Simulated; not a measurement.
```
CELL_PARAMETERS angstrom
      4.06417     0.00000     0.00000
      0.00000     5.74176     0.00000
      0.00000     0.00000    29.73875
ATOMIC_POSITIONS crystal
  Ge 0.00000 0.97190 0.00046
  Ge 0.50000 0.21589 0.00198
  Ge 0.50000 0.45535 0.07061
  Ge 0.00000 0.70514 0.06807
  Ge 0.00000 0.95719 0.13727
  Ge 0.50000 0.20807 0.13869
  Ge 0.50000 0.45696 0.20667
  Ge 0.00000 0.70806 0.20667
  Ge 0.00000 0.95719 0.27607
  Ge 0.50000 0.20807 0.27466
  Ge 0.50000 0.45535 0.34273
  Ge 0.00000 0.70514 0.34527
  Ge 0.00000 0.97190 0.41289
  Ge 0.50000 0.21589 0.41137
  Hg 0.50000 0.49141 0.47752
  S  0.00000 0.79374 0.48290
  Hg 0.00000 0.04662 0.55879
  S  0.50000 0.31432 0.55850
  Hg 0.50000 0.53361 0.63336
  S  0.00000 0.80719 0.63180
  Hg 0.00000 0.02964 0.70667
  S  0.50000 0.30449 0.70667
  Hg 0.50000 0.53361 0.77998
  S  0.00000 0.80719 0.78154
  Hg 0.00000 0.04662 0.85455
  S  0.50000 0.31432 0.85484
  Hg 0.50000 0.49141 0.93582
  S  0.00000 0.79374 0.93044
```

Computed with PBE (plane waves to 420 eV, PAW). Scalar-relativistic, without spin–orbit coupling; with elements this heavy it can move edges by tenths of an eV. Its k-point mesh 8×6×1, Fermi–Dirac width 0.01 eV.

This cell holds two materials in layers. Name them, and give its gap.

A (110) superlattice of 7 layers of Ge and 7 of HgS (both in the zinc blende type), in-plane lattice that of GaAs; the cell holds Ge14Hg7S7 (HgS held in this type, which need not be the stable form); the substrate's cell, relaxed on its own mesh, departs from cubic by 0.1 %.
- strain of bulk Ge held on this lattice, in plane and along the normal = -0.24 and -0.34 %, then +0.22 %
- strain of bulk HgS held on this lattice, in plane and along the normal = -4.08 and -4.17 %, then +4.08 %
- PBE gap of the superlattice over the mesh and listed points off it = under 0.05 eV
